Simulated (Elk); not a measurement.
Worked example: self-consistent single point of LiCl (Fm-3m, 2 atoms in the cell) in Elk.

Level of theory: PBE, all-electron FP-LAPW, Elk's shipped species files, default APW+lo basis run with Elk.

The change in words: lattice scaled by 0.98. Reference geometry:
```xyz
2
Lattice="0.0000 2.4803 2.4803 2.4803 0.0000 2.4803 2.4803 2.4803 0.0000" Properties=species:S:1:pos:R:3 pbc="T T T"
Li     0.0000     0.0000     0.0000
Cl     2.4803     2.4803     2.4803
```

Reference input (self-consistent single point, DFT, PBE, all-electron FP-LAPW, Elk's shipped species files, default APW+lo basis): xctype = 20; swidth = 0.000734986 Ha; ngridk = 11 11 11; maxscl = 100. This run's input differs from it in these lines:

```diff
@@ -13,3 +13,3 @@
 scale
-  6.628665937
+  6.496092404
```

Log, with long lists cut:

```
│ Self-consistent loop started │
│ Loop number : 1 │
 total energy                :     -471.620816944
│ Loop number : 2 │
 total energy                :     -471.597869178
RMS change in Kohn-Sham potential (target) :    21.61059386     (  0.1000000000E-05)
Absolute change in total energy (target)   :   0.2294776676E-01 (  0.1000000000E-03)
│ Loop number : 3 │
 total energy                :     -470.410196891
RMS change in Kohn-Sham potential (target) :    10.88031700     (  0.1000000000E-05)
Absolute change in total energy (target)   :    1.193409229     (  0.1000000000E-03)
│ Loop number : 4 │
   [... lines left out ...]
Absolute change in total energy (target)   :   0.2116852590E-03 (  0.1000000000E-03)
│ Loop number : 13 │
 total energy                :     -469.205996605
RMS change in Kohn-Sham potential (target) :   0.3252526730E-05 (  0.1000000000E-05)
Absolute change in total energy (target)   :   0.5001176584E-04 (  0.1000000000E-03)
│ Loop number : 14 │
 total energy                :     -469.205993509
RMS change in Kohn-Sham potential (target) :   0.6135516873E-06 (  0.1000000000E-05)
Absolute change in total energy (target)   :   0.1559982184E-04 (  0.1000000000E-03)
Convergence targets achieved

│ Loop number : 15 │

Energies :
 Fermi                       :     0.718689308354E-01
 total energy                :     -469.205992909

Density of states at Fermi energy :   0.1360709127E-06
 (states/Hartree/unit cell)

Estimated indirect band gap :   0.2517959876
 from k-point     16 to k-point      6
Estimated direct band gap   :   0.2638330392
 at k-point      6

Charges :
 core                        :    10.00000000
 valence                     :    10.00000000
 interstitial                :    2.088987020
 muffin-tins (core leakage)
  species :    1 (Li)
   atom    1                 :    2.159025822     (   0.000000000    )
  species :    2 (Cl)
   atom    1                 :    15.75198716     (  0.1549297036E-04)
 total in muffin-tins        :    17.91101298
 total calculated charge     :    19.99900662
 total charge                :    20.00000000
 error                       :   0.9933805438E-03

│ Self-consistent loop stopped │
```

The run converged in 15 iterations. The count includes the last loop, which Elk runs after its targets are met. Against the reference run the free energy goes up by 39.7 meV/atom and the gap on the mesh goes from 6.795 to 6.852 eV.

The starting cell comes from a database of computed structures (which also holds hypothetical and non-ambient phases and stackings), without a prior relaxation at this level. Its lattice was rescaled by a random factor within 2.5 % of one. For this run, on top of that: lattice scaled by 0.98. Values depend on the basis (sphere radii, cutoffs, local orbitals), which need not be converged.
